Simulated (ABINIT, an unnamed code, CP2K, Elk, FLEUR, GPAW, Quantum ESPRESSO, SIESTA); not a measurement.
**One structure in several programs: Sr3SbN (Pm-3m, 5 atoms in the cell)**

Self-consistent single point, at a second geometry (lattice scaled by 0.98). First geometry:

```
CELL_PARAMETERS angstrom
      5.19497     0.00000     0.00000
      0.00000     5.19497     0.00000
      0.00000     0.00000     5.19497
ATOMIC_POSITIONS crystal
  Sr 0.00000 0.50000 0.50000
  Sr 0.50000 0.00000 0.50000
  Sr 0.50000 0.50000 0.00000
  Sb 0.00000 0.00000 0.00000
  N  0.50000 0.50000 0.50000
```

Shared settings, as the unnamed code writes them: kpoints.mp_grid.grid = 5 5 5; scf.occupations.method = fermi_dirac; scf.occupations.width = 0.02 eV. Potentials and cutoffs stand in the table.

| code | model | ΔF from the first geometry (meV/atom) | pressure (GPa) | gap on the mesh (eV) | cutoff |
|---|---|---|---|---|---|
| CP2K | PBEsol, GPW, DZVP-MOLOPT-SR-GTH basis, GTH-PBE potentials (GTH_POTENTIALS) | 9.4 | 2.57 | 0.087 | grid 500 Ry |
| Elk | PBEsol, all-electron FP-LAPW, Elk's shipped species files, LAPW+lo basis | -4.3 | – | 0.115 | rgkmax 7.5 |
| unnamed code | PBEsol, PAW files made with PBE | -3.0 | 1.23 | 0.126 | default |
| FLEUR | PBEsol, all-electron FLAPW (FLEUR), scalar-relativistic valence | -3.2 | – | 0.132 | Kmax 3.8 1/bohr |
| GPAW | PBEsol, GPAW PAW datasets PBEsol (made by gpaw-setup) | 0.1 | – | 0.151 | 900 eV |
| ABINIT | PBEsol, norm-conserving pseudopotentials (PseudoDojo nc-sr-04 PBEsol standard) | -3.3 | 1.24 | 0.129 | 42 Ha |
| SIESTA | GGA PBEsol, numerical atomic orbitals DZP, PseudoDojo PBEsol standard norm-conserving potentials (rewritten from UPF to PSML) | 43.4 | 6.11 | 0.898 | grid 350 Ry |
| Quantum ESPRESSO | PBEsol, GBRV 1.5 ultrasoft (PBESOL) pseudopotentials | -2.9 | 1.25 | 0.134 | 40 Ry |

A dash marks a value that a program does not give, or that is left out as unsure.

Gaps are read on the mesh.

On the unnamed code's run: spin-orbit coupling is off.

The spread over the programs that give each value: ΔF from the first geometry within 47.7 meV/atom; pressure within 4.88 GPa; gap on the mesh within 0.811 eV.

CP2K and SIESTA use small atom-centred bases, whose incompleteness enters pressures, forces and empty levels differently from a plane-wave cutoff. Elk and FLEUR treat all electrons, but the usual bases taken here (sphere radii, linearisation, local orbitals, empty states) were not tested for convergence, so the values are no reference for the others. The unnamed code's pressure is given at a fixed set of plane waves, as the other plane-wave codes print theirs; with its correction for the finite basis it is 1.28 GPa. The pressure of GPAW is left out: its cutoff lies under the one at which its stress was checked. In the pressure, CP2K (by 1.34) and SIESTA (by 4.88) lie more than 1 GPa from the median of the plane-wave programs. In the gap, SIESTA (by 0.766) lies more than 0.12 eV from the median of the plane-wave programs.

The starting cell comes from a database of computed structures (which also holds hypothetical and non-ambient phases and stackings), without a prior relaxation at this level. For this run, on top of that: lattice scaled by 0.98.

Keys are those of the unnamed code.
